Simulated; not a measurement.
GaN (P6_3mc), PBE with spin-orbit coupling, rigid bands run with an electronic-structure code: Condition of this run: biaxial stress in the c plane of -4 GPa (compression positive) (the target of the relaxation). band gap 1.84 eV, N_c = 1.84e18 cm⁻³ and N_v = 5.02e19 cm⁻³ at 300 K, conductivity masses along x (a = (3.21, 0.00, 0.00) Å; b = (-1.61, 2.78, 0.00) Å; c = (0.00, 0.00, 5.16) Å) of 0.181 mₑ (electrons) and 1.80 mₑ (holes). Take k_BT = 0.02585 eV.

Task: What built-in voltage has an abrupt junction with N_A = 1e16 and N_D = 1e17 cm⁻³, all dopants ionised?

Result: V_bi = E_g/e − (k_BT/e) ln(N_c N_v/(N_A N_D)) = 1.84 − 0.02585 × 11.43 = 1.54 V. It follows the computed gap one for one.

Task: What thermal injection velocity √(2k_BT/πm) limits a ballistic channel along the direction named?

Result: 1.26e7 cm/s for electrons and 4.01e6 cm/s for holes, a ratio of √(m_h/m_e) = 3.15, for dilute carriers.

Task: Find the intrinsic carrier density and the intrinsic Fermi level.

Result: n_i = √(N_c N_v) exp(−E_g/2k_BT) = 9.61e18 × exp(−35.59) = 3.4e3 cm⁻³. The level lies (k_BT/2) ln(N_v/N_c) = 43 meV from mid-gap (positive towards the conduction band). Each 0.1 eV added to the gap lowers n_i by a factor of 6.9.

Rigid, parabolic bands with the computed gap; masses take one relaxation time for all states. Geometry: cell and atoms relaxed with PBEsol.
